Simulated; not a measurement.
**GaAs/ZnSe (001) superlattice on ZnSe, mixed-cation interfaces in a 2x1 pattern**

A (001) superlattice of 6 double layers of GaAs and 6 of ZnSe (both in the zinc blende type), in-plane lattice that of ZnSe; at each interface one plane holds the two cations half and half, in a 2x1 pattern; the cell holds Zn12Ga12As12Se12. Offsets are the edge of ZnSe less that of GaAs.

Values marked by level come from PBE (plane waves to 420 eV, PAW); HSE06 (plane waves to 420 eV, PAW). Geometries and values that name no level are of the first. Spin–orbit coupling is left out; PBE gaps are too small against experiment. Its k-point mesh 4×8×1, Fermi–Dirac width 0.01 eV. HSE06 ran on meshes of its own (5×5×4); its edges and gaps are taken over the mesh and over extra points off it, mostly where PBE has its edges.

The period is 34.48 Å and the in-plane lattice vector is 8.108 Å. The PBE gap of the superlattice over the mesh and listed points off it is 0.11 eV. The valence offset, ZnSe less GaAs (PBE) is -1.00 eV and the conduction offset, ZnSe less GaAs (PBE) is -0.02 eV. The valence offset, ZnSe less GaAs (HSE06 edges on the PBE line-up) comes out as -1.23 eV and the conduction offset, ZnSe less GaAs (HSE06 edges on the PBE line-up) comes out as 0.00 eV.

```xyz
48
Lattice="8.1079 0.0000 0.0000 0.0000 4.0540 0.0000 0.0000 0.0000 34.4786" Properties=species:S:1:pos:R:3 pbc="T T T"
Zn     0.0000     0.0000    34.4724
Ga     4.0540     0.0000     0.1888
As     1.9719     0.0000     1.4414
As     6.1360     0.0000     1.4414
Ga     2.0520     2.0270     2.8810
Ga     6.0560     2.0270     2.8810
As     0.0000     2.0270     4.2977
As     4.0540     2.0270     4.3406
Ga     0.0000     0.0000     5.7407
Ga     4.0540     0.0000     5.7723
As     2.0182     0.0000     7.1942
As     6.0898     0.0000     7.1942
Ga     2.0200     2.0270     8.6328
Ga     6.0880     2.0270     8.6328
As     0.0000     2.0270    10.0799
As     4.0540     2.0270    10.0604
Ga     0.0000     0.0000    11.5210
Ga     4.0540     0.0000    11.4975
As     2.0405     0.0000    12.9456
As     6.0674     0.0000    12.9456
Ga     1.9625     2.0270    14.3826
Ga     6.1455     2.0270    14.3826
As     0.0000     2.0270    15.8466
As     4.0540     2.0270    15.8008
Zn     0.0000     0.0000    17.1276
Ga     4.0540     0.0000    17.2106
Se     2.0376     0.0000    18.7044
Se     6.0703     0.0000    18.7044
Zn     2.0620     2.0270    20.1383
Zn     6.0460     2.0270    20.1383
Se     0.0000     2.0270    21.5374
Se     4.0540     2.0270    21.6051
Zn     0.0000     0.0000    22.9800
Zn     4.0540     0.0000    23.0326
Se     2.0119     0.0000    24.4379
Se     6.0961     0.0000    24.4379
Zn     2.0147     2.0270    25.8722
Zn     6.0933     2.0270    25.8722
Se     0.0000     2.0270    27.3215
Se     4.0540     2.0270    27.2866
Zn     0.0000     0.0000    28.7592
Zn     4.0540     0.0000    28.7178
Se     2.0466     0.0000    30.1711
Se     6.0614     0.0000    30.1711
Zn     2.0026     2.0270    31.6060
Zn     6.1053     2.0270    31.6060
Se     0.0000     2.0270    33.0113
Se     4.0540     2.0270    33.0747
```
